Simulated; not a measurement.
# NaCl: response to strain

Base system: NaCl in the rock salt structure (space group Fm-3m, No. 225; a = 5.6955 Å). Axes: x, y, z lie along the cube axes.

Strains are applied to the cell and any free atomic positions relax; under biaxial strain the out-of-plane vector relaxes too.

Calculations: unnamed code, PBE, PAW, cutoff 420 eV, no SOC.

Notes on the quantities. in-plane stress: mean in-plane stress (compression positive).

| variant | band gap | electron mass | in-plane stress |
|---|---|---|---|
| base | 5.00 eV | 0.40 mₑ (at Γ) | – |
| biaxial strain −2.00 %, plane normal [001], relaxed out of plane | 5.10 eV | 0.40 mₑ (at Γ) | +1.2 GPa |
| biaxial strain −1.50 %, plane normal [001], relaxed out of plane | 5.07 eV | 0.40 mₑ (at Γ) | +0.9 GPa |
| biaxial strain −0.50 %, plane normal [001], relaxed out of plane | 5.02 eV | 0.40 mₑ (at Γ) | +0.3 GPa |
| biaxial strain +0.50 %, plane normal [001], relaxed out of plane | 4.97 eV | 0.40 mₑ (at Γ) | -0.3 GPa |
| biaxial strain +1.00 %, plane normal [001], relaxed out of plane | 4.94 eV | 0.40 mₑ (at Γ) | -0.5 GPa |
| biaxial strain +1.50 %, plane normal [001], relaxed out of plane | 4.91 eV | 0.41 mₑ (at Γ) | -0.7 GPa |
| biaxial strain +2.00 %, plane normal [001], relaxed out of plane | 4.88 eV | 0.41 mₑ (at Γ) | -0.9 GPa |
| biaxial strain +2.50 %, plane normal [001], relaxed out of plane | 4.85 eV | 0.41 mₑ (at Γ) | -1.1 GPa |
| biaxial strain +3.00 %, plane normal [001], relaxed out of plane | 4.82 eV | 0.41 mₑ (at Γ) | -1.3 GPa |

Effective masses come from finite differences of ±0.01 Å⁻¹. Whether these cells are dynamically stable was not tested.
